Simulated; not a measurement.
Band offset of BaS/NaI (110) on NaI by the potential line-up, from a (110) superlattice of 7 layers of BaS and 7 of NaI (both in the rock salt type), in-plane lattice that of NaI; the cell holds Ba7S7Na7I7. Offsets are the edge of NaI less that of BaS.

Values marked by level come from PBE (plane waves to 420 eV, PAW); HSE06 (plane waves to 420 eV, PAW). Geometries and values that name no level are of the first. Scalar-relativistic, without spin–orbit coupling; PBE gaps are too small against experiment; with elements this heavy it can move edges by tenths of an eV. Its k-point mesh 5×4×1, Fermi–Dirac width 0.01 eV. HSE06 ran on meshes of its own (4×3×5, 4×3×4); its edges and gaps are taken over the mesh and over extra points off it, mostly where PBE has its edges.

```csv
quantity (eV),BaS,NaI
valence edge over the bulk's mean potential (HSE06),1.160,-2.042
conduction edge over the same (HSE06),4.277,2.557
```

In the superlattice the mean electrostatic potential energy in NaI lies +2.752 eV against that in BaS (PBE).

Work out the offsets and the type of alignment.

Valence: -2.042 − (1.160) + (+2.752) = -0.45 eV. Conduction: 2.557 − (4.277) + (+2.752) = +1.03 eV. The junction is type I (straddling).
